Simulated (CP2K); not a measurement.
## A self-consistent single point of Ti (P1, 3 atoms in the cell) with CP2K

Method: PBEsol, GPW, DZVP-MOLOPT-SR-GTH basis, GTH-PBE potentials (GTH_POTENTIALS) run with CP2K.

Input:

```
&GLOBAL
  PROJECT bulk
  RUN_TYPE ENERGY_FORCE
  PRINT_LEVEL LOW
&END GLOBAL
&FORCE_EVAL
  METHOD Quickstep
  STRESS_TENSOR ANALYTICAL
  &DFT
    BASIS_SET_FILE_NAME BASIS_MOLOPT
    POTENTIAL_FILE_NAME GTH_POTENTIALS
    &QS
      METHOD GPW
      EPS_DEFAULT 1E-10
    &END QS
    &MGRID
      CUTOFF 600
      REL_CUTOFF 60
      NGRIDS 5
    &END MGRID
    &SCF
      SCF_GUESS ATOMIC
      EPS_SCF 1E-6
      MAX_SCF 100
      ADDED_MOS 7
      &DIAGONALIZATION
        ALGORITHM STANDARD
      &END DIAGONALIZATION
      &MIXING
        METHOD BROYDEN_MIXING
        ALPHA 0.2
        NBUFFER 10
        BETA 1.5
      &END MIXING
      &SMEAR ON
        METHOD FERMI_DIRAC
        ELECTRONIC_TEMPERATURE [K] 1578.21
      &END SMEAR
    &END SCF
    &KPOINTS
      SCHEME MONKHORST-PACK 5 5 7
    &END KPOINTS
    &XC
      &XC_FUNCTIONAL
        &PBE
          PARAMETRIZATION PBESOL
        &END PBE
      &END XC_FUNCTIONAL
    &END XC
    &PRINT
      &MO
        EIGENVALUES T
        OCCUPATION_NUMBERS T
        NDIGITS 8
        FILENAME mo
        &EACH
          QS_SCF 0
        &END EACH
        ADD_LAST NUMERIC
      &END MO
      &MULLIKEN OFF
      &END MULLIKEN
    &END PRINT
  &END DFT
  &SUBSYS
    &CELL
      A 4.56737000 0.00000000 0.00000000
      B -2.28368500 3.95545800 0.00000000
      C 0.00000000 0.00000000 2.82624000
      PERIODIC XYZ
    &END CELL
    &COORD
      SCALED
      Ti       0.00179000     0.00842600     0.02664600
      Ti       0.31972000     0.65167000     0.49429800
      Ti       0.67849000     0.33990400     0.47905600
    &END COORD
    &KIND Ti
      BASIS_SET DZVP-MOLOPT-SR-GTH
      POTENTIAL GTH-PBE-q12
    &END KIND
  &END SUBSYS
  &PRINT
    &FORCES ON
    &END FORCES
    &STRESS_TENSOR ON
    &END STRESS_TENSOR
  &END PRINT
&END FORCE_EVAL
```

Log, with long lists cut:

```
 GLOBAL| Method name                                                        CP2K
 GLOBAL| Project name                                                       bulk
 GLOBAL| Run type                                                   ENERGY_FORCE

 TOTAL NUMBERS AND MAXIMUM NUMBERS

  Total number of            - Atomic kinds:                                   1
                             - Atoms:                                          3
                             - Shell sets:                                     3
                             - Shells:                                        24
                             - Primitive Cartesian functions:                 18
                             - Cartesian basis functions:                     93
                             - Spherical basis functions:                     78

  Maximum angular momentum of- Orbital basis functions:                        3
                             - Local part of the GTH pseudopotential:          2
                             - Non-local part of the GTH pseudopotential:      3

 SCF PARAMETERS         Density guess:                                    ATOMIC
                        max_scf:                                             100
                        max_diis:                                              4
                        eps_scf:                                        1.00E-06
                        eps_diis:                                       1.00E-01
                        eps_eigval:                                     1.00E-05
                        level_shift [a.u.]:                             0.000000
                        added MOs                                         7    0
                        Mixing method:                            BROYDEN_MIXING
                                                charge density mixing in g-space
                        Smear method:                                FERMI_DIRAC
                        Electronic temperature [K]:                       1578.2
                        Electronic temperature [a.u.]:                  5.00E-03
                        Accuracy threshold:                             1.00E-10
                        No outer SCF

 Extrapolation method: initial_guess

 Number of electrons:                                                         36
 Number of occupied orbitals:                                                 18
 Number of molecular orbitals:                                                25

 Number of orbital functions:                                                 78
 Number of independent orbital functions:                                     78

 SCF WAVEFUNCTION OPTIMIZATION

  Step     Update method      Time    Convergence         Total energy    Change
     1 NoMix/Diag. 0.20E+00      -     1.57234084      -175.3751144764 -1.75E+02
     2 Broy./Diag. 0.20E+00      -     0.04221068      -176.5255400453 -1.15E+00
     3 Broy./Diag. 0.20E+00      -     0.03308973      -175.7749513705  7.51E-01
     4 Broy./Diag. 0.20E+00      -     0.03378518      -174.7901449721  9.85E-01
     5 Broy./Diag. 0.20E+00      -     0.02167959      -174.1690029551  6.21E-01
     6 Broy./Diag. 0.20E+00      -     0.02822006      -174.2486086400 -7.96E-02
     7 Broy./Diag. 0.20E+00      -     0.01209278      -174.3145172776 -6.59E-02
   [... 4 lines left out ...]
    12 Broy./Diag. 0.20E+00      -     0.00002996      -174.2942018457  5.30E-04
    13 Broy./Diag. 0.20E+00      -     0.00004466      -174.2940370181  1.65E-04
    14 Broy./Diag. 0.20E+00      -     0.00000131      -174.2941049570 -6.79E-05
    15 Broy./Diag. 0.20E+00      -     0.00000350      -174.2941610036 -5.60E-05
    16 Broy./Diag. 0.20E+00      -     0.00000047      -174.2941666316 -5.63E-06

  *** SCF run converged in    16 steps ***

  Electronic density on regular grids:        -35.9999999971        0.0000000029
  Core density on regular grids:               35.9999999986       -0.0000000014
  Total charge density on r-space grids:        0.0000000015
  Total charge density g-space grids:           0.0000000015

  Overlap energy of the core charge distribution:               0.00000000000000
  Self energy of the core charge distribution:               -320.69723696398785
  Core Hamiltonian energy:                                     81.34205181430522
  Hartree energy:                                              86.73790747665105
  Exchange-correlation energy:                                -21.66911179688070
  Electronic entropic energy:                                  -0.00777716661365
  Fermi energy:                                                 0.40261637430251

  Total energy:                                              -174.29416663161342
  Total energy (extrapolated to T->0):                       -174.29027804830659

 ENERGY| Total FORCE_EVAL ( QS ) energy [hartree]           -174.294160149891695

 FORCES| Atomic forces [hartree/bohr]
 FORCES|   Atom     x               y               z               |f|
 FORCES|      1  1.28777473E-03 -3.68624497E-03 -1.12249603E-02   1.18847170E-02
 FORCES|      2  4.52240958E-03  6.52342031E-03  4.66072502E-03   9.20486603E-03
 FORCES|      3 -5.80228658E-03 -2.85047987E-03  6.60528784E-03   9.24238024E-03
 FORCES| Sum     7.89773239E-06 -1.33045311E-05  4.10525657E-05
 FORCES| Total atomic force                                       4.38713788E-05

 STRESS| Analytical stress tensor [bar]
 STRESS|                        x                   y                   z
 STRESS|      x       -2.02767814659E+04   6.05607471929E+02  -1.18424969060E+03
 STRESS|      y        6.05607471929E+02  -1.83524360502E+04   2.46402720288E+03
 STRESS|      z       -1.18424969060E+03   2.46402720288E+03  -2.07670519945E+04
 STRESS| 1/3 Trace                                            -1.97987565035E+04
```

The run converged in 16 iterations.

The starting cell comes from a database of computed structures (which also holds hypothetical and non-ambient phases and stackings), without a prior relaxation at this level. Its atoms were displaced at random from the sites of space group no. 191. Spin polarisation is off. Values carry the incompleteness of an atom-centred basis. The potentials were made for another functional than the one used.

Cost on one core of a shared machine: roughly 90 s.
